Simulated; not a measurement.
Results of PBE-D3(BJ) (PAW) for PbI2 (R-3m, No. 166, 6 atoms in the cell; start mp-569595).

Numerical settings: plane-wave cutoff 500 eV, 10×10×10 k mesh, Fermi–Dirac smearing 0.05 eV, scalar-relativistic PAW data made under PBE.

Cell (relaxed at this level):

PbI2 is modelled in the trigonal space group R-3m, hexagonal axes (No. 166), Pearson symbol hR6. Lattice parameters: a = b = 4.555 Å, c = 42.101 Å, α = β = 90.00°, γ = 120.00°. Pb on 6c has 6 I at 3.240 Å (octahedral). I1 on 6c sees 3 Pb at 3.240 Å (trigonal pyramidal). I2 on 6c has 3 Pb at 3.240 Å (trigonal pyramidal). (Neighbours: up to the widest gap in distance over summed covalent radii, below 1.35, at either atom; cation-cation and far metal-metal contacts left out.)
(The calculation used a cell of 6 atoms; values per cell refer to that cell.)

Question: Predict the band gap.

Answer: 
* **band gap**: 2.20 eV (on the SCF k mesh)

Note: the relaxation could not lower the start's symmetry, so the cell can be a saddle point above a distorted one.

Spin–orbit coupling is not included; with these elements it can move the gap by several tenths of an eV or more.

Computed values are for the static lattice.

A start named mp-… is a Materials Project structure, which need not be a measured phase.

The program is a first-principles code.
